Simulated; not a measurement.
**Li2Se: response to strain**

Consider Li$_{2}$Se in the anti-fluorite structure (space group Fm-3m, No. 225).

```
Li2Se
1.0
    0.00000     2.97241     2.97241
    2.97241     0.00000     2.97241
    2.97241     2.97241     0.00000
Li Se
2 1
Direct
  0.25000   0.25000   0.25000
  0.75000   0.75000   0.75000
  0.00000   0.00000   0.00000
```

Cartesian axes are those of the cell as printed.

Strains are applied to the cell and any free atomic positions relax.

Level of theory: PBEsol (plane waves to 420 eV, PAW, scalar-relativistic without spin-orbit coupling).

Notes on the quantities. energy relative to the base: free energy F.

```json
[
 {"uniaxial strain ε_zz (%)": "-3", "energy relative to the base (meV/atom)": "3.5"},
 {"uniaxial strain ε_zz (%)": "-2.5", "energy relative to the base (meV/atom)": "2.4"},
 {"uniaxial strain ε_zz (%)": "-2", "energy relative to the base (meV/atom)": "1.5"},
 {"uniaxial strain ε_zz (%)": "-1.5", "energy relative to the base (meV/atom)": "0.9"},
 {"uniaxial strain ε_zz (%)": "-1", "energy relative to the base (meV/atom)": "0.4"},
 {"uniaxial strain ε_zz (%)": "-0.5", "energy relative to the base (meV/atom)": "?"},
 {"uniaxial strain ε_zz (%)": "0", "energy relative to the base (meV/atom)": "0.0"}
]
```

Q: Fit ΔE = Aε² + Bε³ (ε in %) to the rows shown and predict the withheld row.

A: Least squares on the printed values gives A = 0.376 and B = -0.0038 meV/atom (largest residual 0.0 meV/atom); this predicts 0.1 meV/atom, and the run gives 0.1 meV/atom, in agreement.

Stability against distortions was not tested.

The program is a first-principles code.
